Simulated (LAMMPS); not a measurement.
Atomistic model of a symmetric tilt boundary about [1-10] in Al (fcc), boundary plane (772) of one grain on (-7-72) of the other.

Level of theory: classical force field (static), pair style eam/fs, file AlFe_mm.eam.fs, run in LAMMPS.

The boundary energy (lowest found) is 0.450 J/m², the excess volume is 0.44 Å and the Σ is 51. The rotation about the axis is 157.2 °, the disorientation (full cubic symmetry) is 22.84 ° and the largest excess energy of an atom comes out as 0.18 eV. The lattice constant at 0 K comes out as 4.033 Å and the strongest segregation energy of Fe (against a site inside a grain; negative favours the boundary) is -0.18 eV. Of the sites tried for Fe (only those nearest the boundary plane), 13 % bind it by over 0.05 eV. The cost is around 100 core-seconds (rough).

Potential: file AlFe_mm.eam.fs of the LAMMPS distribution; its header cites Mendelev, Srolovitz, Ackland and Han, J Mater Res 20, 208-218 (2005).

Caution: the potential EAM-type AlFe_mm.eam.fs is made for dilute Fe in Al.
